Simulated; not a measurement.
## One base run on YTiF5 (P1, 7 atoms in the cell) and variants with one or two settings moved

```xyz
7
Lattice="-2.0955 3.4780 4.2156 2.0955 -3.4780 4.2156 2.0955 3.4780 -4.2156" Properties=species:S:1:pos:R:3 pbc="T T T"
Y      0.0061    -0.0117     4.2254
Ti     0.0185     0.0496     0.0178
F      0.0065     2.2346     4.1924
F      2.0936     1.2220    -0.0074
F     -0.0266     0.0278     2.0061
F     -0.0257    -0.0152     6.4186
F      0.0231     3.4489     0.0094
```
Moments meant for the start (each program seeds them in its own way; μB, in the order of the atoms Y Ti F F F F F): 0.0 1.0 0.0 0.0 0.0 0.0 0.0.

Base run A: PBEsol, PAW files made with PBE, self-consistent single point.

Its settings: kpoints.mp_grid.grid = 3 5 5; hamiltonian.xc = pbesol; hamiltonian.pseudopotentials = {kind: paw} (the program's default PAW files); magnetization.spin_polarized = true; scf.occupations.method = methfessel_paxton; scf.occupations.width = 0.1 eV.

The starting cell comes from a database of computed structures (which also holds hypothetical and non-ambient phases and stackings), without a prior relaxation at this level. Its atoms were displaced at random from the sites of space group no. 71. With one magnetic atom in the cell only a parallel order is possible. In the base run, with a pressure of about -4 GPa the cell is away from its equilibrium volume at this level. The program's pressure includes its estimate of the finite-basis (Pulay) stress.

ΔF is the free energy per atom less that of run A. A dash stands where there is no value to compare (another energy zero or no entropy term, no result, no spin, no clean gap, or a mesh too coarse for one). Total energies depend on the potentials, the functional and any Hubbard or dispersion term, so they are compared only between runs that share all of them.

| run | change | ΔF (meV/atom) | pressure (GPa) | largest force (eV/Å) | size of the net moment (μB/atom) | k-points | valence electrons |
|---|---|---|---|---|---|---|---|
| A | base | 0.00 | -4.07 | 0.397 | 0.29 | 38 | 58 |
| B | hamiltonian.xc: pbesol → revpbe [revPBE] | – | 1.14 | 0.461 | 0.29 | 38 | 58 |
| C | parallel starting moments (0 0.05 0 0 0 0 0 μB) | 0.00 | -4.07 | 0.397 | 0.29 | 38 | 58 |
| D | kpoints.mp_grid.grid: 3 5 5 → 2 2 2 | 7.8 | -4.01 | 0.413 | 0.29 | 8 | 58 |
| E | 3 x 1 x 1 supercell, mesh divided to match; kpoints.mp_grid.grid: 3 5 5 → 1 5 5 | 0.00 | -4.07 | 0.397 | 0.29 | 13 | 174 |
| F | kpoints.mp_grid.grid: 3 5 5 → 3 4 4 | 0.07 | -4.06 | 0.397 | 0.29 | 26 | 58 |
| G | scf.convergence.dr2_threshold: default (1e-07 eV) → 1e-06 eV | 0.00 | -4.07 | 0.397 | 0.29 | 38 | 58 |
| H | scf.mixing.preconditioner: default (the program chose Kerker) → ldos | 0.00 | -4.07 | 0.397 | 0.29 | 38 | 58 |
| I | scf.mixing.algorithm: default (the program chose MSR1) → broyden; scf.mixing.beta_mag: default → 2 | 0.97 | -4.08 | 0.415 | 0.29 | 38 | 58 |

Run B against A: The pressure goes from -4.07 to 1.14 GPa, the largest force goes from 0.397 to 0.461 eV/Å and the size of the net moment stays at 0.29 μB/atom.

Run C against A: The free energy stays essentially unchanged (within 1 meV/atom), the pressure stays at -4.07 GPa, the largest force stays at 0.397 eV/Å and the size of the net moment stays at 0.29 μB/atom.

Run I against A: Mixing settings only steer the path to self-consistency and don't change the ground state. Run I ended 0.97 meV/atom above run A, so it missed the lowest solution, and its largest force (0.415 eV/Å) isn't that of the ground state.

Run E against A: The free energy stays essentially unchanged (within 1 meV/atom), the pressure stays at -4.07 GPa, the largest force stays at 0.397 eV/Å and the size of the net moment stays at 0.29 μB/atom.

Keys are those of the program.
